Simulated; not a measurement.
A self-consistent single point of PtSe2 (P-3m1, 3 atoms in the cell) with the unnamed code

Method: PBE, PAW files (plane waves; the unnamed code).

Input as run:

Unnamed-code input:
```yaml
# PtSe2
crystal:
  lattice:
    - [1.818748, -3.150164, 0.000000]
    - [1.818748, 3.150164, 0.000000]
    - [0.000000, 0.000000, 4.954016]
  atoms:
    - { symbol: Pt, position_ang: [0.000000, 0.000000, 0.000000] }
    - { symbol: Se, position_ang: [1.818748, 1.050055, 1.263274] }
    - { symbol: Se, position_ang: [1.818748, -1.050055, 3.690742] }
kpoints:
  mp_grid: { grid: [8, 8, 5] }
hamiltonian:
  xc: pbe
  pseudopotentials: { paw: { folder: ./paw }, kind: paw }
scf:
  occupations: { method: fermi_dirac, width: 0.02 }
output:
  forces: true
  eigenvalues: true
  stress: true
```

Log, with long lists cut:

```
WARN basis.ecutwfc = 420 eV, the default
Pseudopotentials: kind: paw
Pseudopotential: Pt, paw, valence charge 18
Pseudopotential: Se, paw, valence charge 16
Crystal: 3 atoms, lattice volume = 56.767 Å³
Basis set: ecut = 420 eV, 1121 PW (Γ), exchange–correlation on 50×50×72 points (8 copies of the dense FFT grid, shifted against one another)
Bands: 30, of which v1, the nominal top of the filled ones, is band 25 counted from 1 (24 counted from 0)
Symmetry: 12 space group operations
Space group: P-3m1 (ITA 164), of the structure as read, at distance tolerance 3.8e-5 Å
k-points: 40 of 320
Initial density: superposition of atomic densities (chi_scale 0.1, normalization cell, long waves kept (reshape's long-wave potential 0.01 eV rms))
Initial wavefunctions: pseudopotential atomic-orbital guess
Eigensolver: davidson
Functional: x = pbe(κ = 0.804, μ = 0.2195149727645171), c = pbe(β = 0.06672455060314922)
SCF iter   1: F=—  HF=-23463.859278 eV  |F-HF|=—  |Δ(HF+E_count)|=         —  Δρ=5.29e-2  dr2=7.85e-1  ethr=3.10e-3  ⟨swp⟩=5.9  Hψ=4737  notcnv=0
all-band conjugate gradients solve this SCF's bands
preconditioner: auto → Resta (q_TF=auto, 2.671 Å⁻¹)
SCF iter   2: F=—  HF=-23463.741248 eV  |F-HF|=—  |Δ(HF+E_count)|=   1.18e-1  Δρ=2.78e-2  dr2=2.08e-1  ethr=1.57e-3  ⟨swp⟩=2.0  Hψ=1690  notcnv=0  defer=27
preconditioner: auto → Kerker (q_TF=auto, 2.671 Å⁻¹)
SCF iter   3: F=—  HF=-23463.709214 eV  |F-HF|=—  |Δ(HF+E_count)|=   3.20e-2  Δρ=3.58e-3  dr2=1.02e-2  ethr=4.16e-4  ⟨swp⟩=2.0  Hψ=1696  notcnv=0  defer=27
SCF iter   4: F=—  HF=-23463.709799 eV  |F-HF|=—  |Δ(HF+E_count)|=   5.85e-4  Δρ=1.10e-3  dr2=1.17e-3  ethr=2.03e-5  ⟨swp⟩=2.1  Hψ=1575  notcnv=0  defer=27
SCF iter   5: F=—  HF=-23463.709968 eV  |F-HF|=—  |Δ(HF+E_count)|=   1.69e-4  Δρ=5.32e-4  dr2=2.08e-4  ethr=2.35e-6  ⟨swp⟩=2.0  Hψ=2308  notcnv=0  defer=27
SCF iter   6: F=—  HF=-23463.709962 eV  |F-HF|=—  |Δ(HF+E_count)|=   5.48e-6  Δρ=1.07e-4  dr2=9.44e-6  ethr=4.16e-7  ⟨swp⟩=2.0  Hψ=1965  notcnv=0  defer=27
SCF iter   7: F=—  HF=-23463.709986 eV  |F-HF|=—  |Δ(HF+E_count)|=   2.41e-5  Δρ=5.40e-5  dr2=2.56e-6  ethr=1.89e-8  ⟨swp⟩=2.0  Hψ=2060  notcnv=0  defer=27
SCF iter   8: F=—  HF=-23463.709986 eV  |F-HF|=—  |Δ(HF+E_count)|=   7.80e-7  Δρ=2.37e-5  dr2=5.96e-7  ethr=5.12e-9  ⟨swp⟩=2.0  Hψ=2015  notcnv=0  defer=27
SCF iter   9: F=-23463.709986 eV  HF=-23463.709986 eV  |F-HF|=2.19e-8  |Δ(HF+E_count)|=   2.25e-7  Δρ=6.68e-6  dr2=4.43e-8  ethr=2.00e-10  ⟨swp⟩=6.5  Hψ=5584  notcnv=0
SCF 1 converged in 9 iterations: F = -23463.709986 eV  dr2 = 4.43e-8
SCF converged after 9 iterations
Free energy (F): -23463.709986 eV
Harris-Foulkes:  -23463.709986 eV  (|F-HF|=2.19e-8)
Internal energy: -23463.708478 eV  (E = F + TS)
E sigma→0 (E₀):  -23463.709232 eV
Entropy (-TS):   -0.001508 eV (-0.503 meV/atom)
Fermi energy:    14.490084 eV
--- Per-component energies (eV) ---
  E_band       = -916.983609
  E_kinetic    = 823.891179
  E_local      = -6925.605107  (includes V_loc(G=0)·N_el)
  E_nonlocal   = -504.260940
  E_hartree    = 3420.055264
  E_xc         = -405.557894
  E_vxc        = -456.295108  (∫ρ·V_xc dr)
  E_paw        = -13744.515991  (= ΣΔE_a)
  E_vpaw       = -694.824424  (= ΣTr[D̂ρ^β])
  E_aug_tail   = 0.000417  (compensation charges beyond the density's cutoff)
  E_ewald      = -6127.715405
  E_smearing   = -0.001508  (= −TS)
  E_closure    = 0.000000  (closes the sum)
  Σ components = -23463.709986   (vs F -23463.709986, Δ=0.00e0)
--- Forces (eV/Å), atoms counted from 1 ---
  atom   1  Pt     0.00000000     0.00000000     0.00000000
  atom   2  Se     0.00000000    -0.00000000     1.21971529
  atom   3  Se    -0.00000000     0.00000000    -1.21971529
  max |Σ_I F_I| component: 2.22e-16 eV/Å
--- Stress (GPa, compression-positive) ---
       19.037463       0.000000       0.000000
        0.000000      19.037463      -0.000000
        0.000000      -0.000000      12.810355
  P = ⅓ Tr σ = 16.9618 GPa (169.618 kbar)
  The stress holds the Pulay correction. Without it, at fixed plane waves, as pw.x and ABINIT print it: P = 16.9110 GPa
--- Band table (eV; the first three rows and the last of 40) ---
  k-point 0: bands = ["-85.4695", "-39.6611", "-39.6611", "-39.5923", "-34.3157", "-34.3157", "-34.3120", "-34.3120", "-34.3026", "-34.3026", "-34.2963", "-34.2963", "-34.2931", "-34.2928", "-1.9049", "1.2889", "6.5580", "7.4611", "7.4611", [...]
  k-point 1: bands = ["-85.4695", "-39.6610", "-39.6610", "-39.5923", "-34.3155", "-34.3155", "-34.3121", "-34.3121", "-34.3022", "-34.3022", "-34.2968", "-34.2968", "-34.2932", "-34.2926", "-1.7364", "0.8512", "7.1695", "7.4819", "7.4819", [...]
  k-point 2: bands = ["-85.4695", "-39.6610", "-39.6610", "-39.5923", "-34.3151", "-34.3151", "-34.3122", "-34.3122", "-34.3012", "-34.3012", "-34.2981", "-34.2981", "-34.2934", "-34.2924", "-1.3274", "0.0848", "7.5162", "7.5162", "8.3100", [...]
  k-point 39: bands = ["-85.4691", "-39.6728", "-39.6692", "-39.5914", "-34.3146", "-34.3143", "-34.3133", "-34.3123", "-34.3012", "-34.2997", "-34.2992", "-34.2987", "-34.2922", "-34.2921", "0.2809", "0.4658", "6.9424", "7.4575", "8.1514", [...]
```

The run converged in 9 iterations.

The starting cell has typed, rounded lattice constants, without a prior relaxation at this level. Its lattice was rescaled by a random factor within 2.5 % of one. Spin-orbit coupling is off. Spin polarisation is off. With a pressure of about 17 GPa the cell is away from its equilibrium volume at this level. Forces in this geometry exceed 1 eV/Å. The unnamed code's pressure includes its estimate of the finite-basis (Pulay) stress.
